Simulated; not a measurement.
Given:

```yaml
crystal:
  lattice:
    - [3.98648, 0.00000, 0.00000]
    - [0.00000, 3.98648, 0.00000]
    - [0.00000, 0.00000, 3.98648]
  atoms:
    - { symbol: K, position: [0.00000, 0.00000, 0.00000] }
    - { symbol: Nb, position: [0.50000, 0.50000, 0.50000] }
    - { symbol: O, position: [0.00000, 0.50000, 0.50000] }
    - { symbol: O, position: [0.50000, 0.50000, 0.00000] }
    - { symbol: O, position: [0.50000, 0.00000, 0.50000] }
```

No spin polarisation.

Level of theory: plane-wave PAW DFT at the PBEsol level (unnamed code 420 eV), no spin-orbit coupling. k-mesh 8×8×8 (Γ-centred); smearing 0.05 eV (Fermi–Dirac).

Q: Predict the band gap, space group and smallest direct gap.

A: The band gap comes out as 1.53 eV, the space group comes out as Pm-3m (No. 221) and the smallest direct gap comes out as 2.18 eV.

No phonon test of stability was made. The cell was made from NaNbO3 by this change: Na → K. Many cubic perovskites are stable only at high temperature; tilts and polar distortions were not tested. This is not the structure that KNbO3 has at room temperature and ambient pressure.
